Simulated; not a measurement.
# Lu, response to strain

Base system: Lu in the hcp (Mg type) structure (space group P6_3/mmc, No. 194; a = 3.506 Å, c = 5.482 Å; relaxed with 0.1 eV smearing). Axes: x lies along a and z along c of the hexagonal cell.

Strains are applied to the cell and any free atomic positions relax.

The values are results of PBE (PAW; 420 eV plane waves; no spin-orbit coupling), not measurements.

Notes on the quantities. pressure: mean of the normal stresses, compression positive; energy relative to the base: free energy F.

```tsv
case	pressure	volume per atom	energy relative to the base
base	0.0 GPa	29.18 Å³	0 meV/atom
uniaxial strain ε_zz = −2.50 %	1.2 GPa	28.45 Å³	+5.4 meV/atom
uniaxial strain ε_zz = −2.00 %	0.9 GPa	28.60 Å³	+3.5 meV/atom
uniaxial strain ε_zz = −1.50 %	0.7 GPa	28.74 Å³	+1.9 meV/atom
uniaxial strain ε_zz = −1.00 %	0.5 GPa	28.89 Å³	+0.8 meV/atom
uniaxial strain ε_zz = −0.50 %	0.2 GPa	29.04 Å³	+0.2 meV/atom
uniaxial strain ε_zz = +1.50 %	-0.6 GPa	29.62 Å³	+1.8 meV/atom
uniaxial strain ε_zz = +2.00 %	-0.8 GPa	29.76 Å³	+3.2 meV/atom
uniaxial strain ε_zz = +2.50 %	-1.0 GPa	29.91 Å³	+4.9 meV/atom
uniaxial strain ε_zz = +3.00 %	-1.2 GPa	30.06 Å³	+6.9 meV/atom
```

Whether these cells are dynamically stable was not tested.
